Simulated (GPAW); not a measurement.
GPAW run on ScRu₃C (Pm-3m, 5 atoms in the cell): band-structure calculation.

Level of theory: PBEsol, GPAW PAW datasets PBEsol (made by gpaw-setup) (plane waves; GPAW).

```
ScRu3C
1.0
    4.06131     0.00000     0.00000
    0.00000     4.06131     0.00000
    0.00000     0.00000     4.06131
Sc Ru C
1 3 1
Cartesian
  0.00000   0.00000   0.00000
  0.00000   2.03065   2.03065
  2.03065   0.00000   2.03065
  2.03065   2.03065   0.00000
  2.03065   2.03065   2.03065
```

Reference input (self-consistent single point, DFT PBEsol, plane waves, GPAW PAW datasets PBEsol (made by gpaw-setup)): mode = pw; ecut = 950 eV; xc = PBEsol; kpts = 7 7 7; mesh shift (steps) = 0 0 0; occupations.name = fermi-dirac; occupations.width = 0.1 eV; nbands = -11; convergence.density = 1e-05 e/electron; symmetry.symmorphic = false; symmetry.tolerance = 0.0005; maxiter = 150. This run's input differs from it in these lines:

```diff
@@ -1,2 +1,3 @@
 from ase import Atoms
+from ase.dft.bandgap import bandgap
 from ase.units import GPa
@@ -34 +35,8 @@
 
+path = atoms.cell.bandpath(npoints=40)
+nscf = calc.fixed_density(kpts=path, symmetry='off', nbands=41, convergence={'bands': 36}, eigensolver={'name': 'davidson', 'niter': 3})
+bs = nscf.band_structure()
+print('Path:', path.path)
+bandgap(nscf)
+bandgap(nscf, direct=True)
+
```

The program printed (abridged):

```
     iter     time        total  log10-change:
                         energy   eigst   dens
iter:   1 --:--:--   -52.081248
iter:   2 --:--:--   -50.576500   -0.54  -1.18
iter:   3 --:--:--   -47.610415   -0.51  -1.25
iter:   4 --:--:--   -47.469927   -1.59  -1.64
iter:   5 --:--:--   -47.350185   -1.95  -1.69
   [... 2 lines left out ...]
iter:   8 --:--:--   -47.333567   -2.71  -2.08
iter:   9 --:--:--   -47.284243   -2.59  -2.11
iter:  10 --:--:--   -47.253011   -2.24  -2.32
iter:  11 --:--:--   -47.250365   -3.67  -2.93
iter:  12 --:--:--   -47.250085c  -4.43  -3.35
iter:  13 --:--:--   -47.250035c  -4.95  -3.60
iter:  14 --:--:--   -47.250063c  -5.46  -3.63
iter:  15 --:--:--   -47.250068c  -6.20  -3.70
iter:  16 --:--:--   -47.250081c  -5.61  -3.71
iter:  17 --:--:--   -47.250080c  -6.74  -4.03
iter:  18 --:--:--   -47.250082c  -7.52c -4.12
iter:  19 --:--:--   -47.250089c  -7.05  -4.18
iter:  20 --:--:--   -47.250093c  -7.43c -4.40
iter:  21 --:--:--   -47.250107c  -6.47  -4.48
iter:  22 --:--:--   -47.250107c  -7.15  -4.91
iter:  23 --:--:--   -47.250107c  -7.94c -5.18c
Converged after 23 iterations.

Dipole moment: (0.000000, 0.000000, 0.000000) |e|*Ang

Energy contributions relative to reference atoms: (reference = -391333.173830)

Kinetic:         -1.532863
Potential:       -8.864103
External:        +0.000000
XC:             -36.170134
Entropy (-ST):   -0.116584
Local:           -0.624715
SIC:             +0.000000
--------------------------
   [... lines left out ...]
Free energy:    -47.308399
Fermi level: 10.76397
No gap
Occupation numbers: Fermi-Dirac:
Atomic positions and initial magnetic moments
   [... lines left out ...]
iter:   4 --:--:--   -54.808151c  -1.49       c
iter:   5 --:--:--   -54.810311c  -0.86       c
iter:   6 --:--:--   -54.811336c  -2.08       c
iter:   7 --:--:--   -54.811871c  -1.43       c
iter:   8 --:--:--   -54.812175c  -2.56       c
   [... 9 lines left out ...]
iter:  18 --:--:--   -54.812680c  -5.05       c
iter:  19 --:--:--   -54.812680c  -4.42       c
iter:  20 --:--:--   -54.812680c  -5.41       c
iter:  21 --:--:--   -54.812680c  -4.79       c
Traceback (most recent call last):
   [... frames left out ...]
numpy.linalg.LinAlgError: The leading minor of order 74 of B is not positive definite. The factorization of B could not be completed and no eigenvalues or eigenvectors were computed.

The above exception was the direct cause of the following exception:

Traceback (most recent call last):
   [... frames left out ...]
ValueError: Too few plane waves or grid points
```

The self-consistent run converged after 23 iterations. The error came later, in the fixed-density band-structure step after its iteration 21, when the Davidson solver's overlap matrix was no longer positive definite. The message about too few plane waves is misleading here: the basis has about 4470 of them for 41 bands. No band structure was obtained. GPAW prints stress with tension positive. 

The starting cell comes from a database of computed structures (which also holds hypothetical and non-ambient phases and stackings), without a prior relaxation at this level.

Cost on one core of a shared machine: roughly 6 min.
